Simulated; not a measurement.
Start of a relaxation of (Ge)7/(CuI)7 zinc blende (110) superlattice on CuI:

```xyz
28
Lattice="4.2992 0.0000 0.0000 0.0000 6.0800 0.0000 0.0000 0.0000 28.7481" Properties=species:S:1:pos:R:3 pbc="T T T"
Ge     0.0000     0.0000     0.0000
Ge     2.1496     1.5200     0.0000
Ge     2.1496     3.0400     1.9573
Ge     0.0000     4.5600     1.9573
Ge     0.0000     0.0000     3.9145
Ge     2.1496     1.5200     3.9145
Ge     2.1496     3.0400     5.8718
Ge     0.0000     4.5600     5.8718
Ge     0.0000     0.0000     7.8291
Ge     2.1496     1.5200     7.8291
Ge     2.1496     3.0400     9.7864
Ge     0.0000     4.5600     9.7864
Ge     0.0000     0.0000    11.7436
Ge     2.1496     1.5200    11.7436
Cu     2.1496     3.0400    13.7971
I      0.0000     4.5600    13.7971
Cu     0.0000     0.0000    15.9467
I      2.1496     1.5200    15.9467
Cu     2.1496     3.0400    18.0963
I      0.0000     4.5600    18.0963
Cu     0.0000     0.0000    20.2459
I      2.1496     1.5200    20.2459
Cu     2.1496     3.0400    22.3955
I      0.0000     4.5600    22.3955
Cu     0.0000     0.0000    24.5451
I      2.1496     1.5200    24.5451
Cu     2.1496     3.0400    26.6947
I      0.0000     4.5600    26.6947
```

Method: PBE (plane waves to 420 eV, PAW). Spin–orbit coupling is left out. Its k-point mesh 7×5×1, Fermi–Dirac width 0.01 eV.

Held fixed: cell quantities a, b, angles; free forces relaxed under 0.02 eV/Å.

Problem. What does it relax into, and how much energy is released?

Solution. The energy falls by 1.285 eV, and the end has space group Pmm2, which the start had and the run cannot lower.

```xyz
28
Lattice="4.2992 0.0000 0.0000 0.0000 6.0800 0.0000 0.0000 0.0000 29.1878" Properties=species:S:1:pos:R:3 pbc="T T T"
Ge     0.0000     0.1721     0.2707
Ge     2.1496     1.5398    -0.1475
Ge     2.1496     2.9590     1.9539
Ge     0.0000     4.4087     1.9976
Ge     0.0000    -0.0276     3.9584
Ge     2.1496     1.4373     3.9693
Ge     2.1496     2.9985     5.9616
Ge     0.0000     4.4655     5.9616
Ge     0.0000    -0.0276     7.9648
Ge     2.1496     1.4373     7.9540
Ge     2.1496     2.9590     9.9694
Ge     0.0000     4.4087     9.9256
Ge     0.0000     0.1721    11.6525
Ge     2.1496     1.5398    12.0708
Cu     2.1496     2.9424    13.9567
I      0.0000     4.5900    14.1033
Cu     0.0000     0.0564    16.2328
I      2.1496     1.5820    16.2673
Cu     2.1496     3.0946    18.4096
I      0.0000     4.6191    18.3993
Cu     0.0000     0.0531    20.5555
I      2.1496     1.5756    20.5555
Cu     2.1496     3.0946    22.7015
I      0.0000     4.6191    22.7117
Cu     0.0000     0.0564    24.8783
I      2.1496     1.5820    24.8438
Cu     2.1496     2.9424    27.1543
I      0.0000     4.5900    27.0078
```
